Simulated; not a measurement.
The reference is Cu₃N (space group Pm-3m, No. 221; a = 3.827 Å). Axes: x, y, z lie along the cube axes.

Calculations: PBE, scalar-relativistic without spin-orbit coupling.

Base values:

- Band gap = 0.22 eV

It is then changed as follows: tensor shear ε_xz = +0.90 % (engineering shear γ = 0.0180); the atoms relax in the strained cell.

**Question.** How does this affect the band gap and electron mass?

**Answer.** The band gap shrinks by 0.046 eV, from 0.22 eV to 0.18 eV; the electron mass hardly changes: 2.5 mₑ along z and 0.15 mₑ across (at M), against 2.4 mₑ and 0.15 mₑ in the unstrained crystal.

Masses are band curvatures over ±0.01 Å⁻¹ around the edge. Whether these cells are dynamically stable was not tested. All final runs are without spin polarisation. The zero or small gap of Cu3N can change with the level of theory.
